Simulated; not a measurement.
Take GaSb in the zinc blende structure (space group F-43m, No. 216; a = 6.112 Å) as the base.

Perturbation: every Ga is replaced by Al, then cell and atoms are relaxed.

Levels (PAW, earlier PAW set): PBEsol (420 eV, no SOC); PBEsol+SOC (420 eV, with spin-orbit coupling).

The geometry is relaxed with PBEsol.

| Item | Result |
|---|---|
| PBEsol valence-band top at Γ | 0.00, 0.00, 0.00 eV |
| PBEsol smallest direct gap | 1.47 eV |
| PBEsol electron mass | 2.9 mₑ along k, 0.22 mₑ across (off the special points) |

Task: What does PBEsol+SOC give at this geometry for the valence-band top at Γ, smallest direct gap, electron mass and hole mass?

Result: The valence-band top at Γ (three highest Kramers pairs, from the VBM) changes from 0.00, 0.00, 0.00 eV to 0.00, 0.00, -0.68 eV; the smallest direct gap falls by 0.207 eV (1.47 eV → 1.27 eV); the electron mass becomes 2.9 mₑ along k, 0.23 mₑ across (off the special points) (PBEsol: 2.9 mₑ along k, 0.22 mₑ across (off the special points)); the hole mass (degenerate bands, along [100]) is 0.098, 0.32 mₑ (at Γ). The threefold valence maximum splits by Δso ≈ 0.68 eV.

Single points use the geometry relaxed with PBEsol. Differences between runs with and without spin-orbit coupling are approximate. Spin-orbit coupling, missing from the scalar runs, can matter with Sb. Effective masses come from finite differences of ±0.01 Å⁻¹. Along k means along the line from Γ to the band edge. Whether these cells are dynamically stable was not tested. The runs without spin-orbit coupling are not spin-polarised. The zero or small gap of GaSb can change with the level of theory.
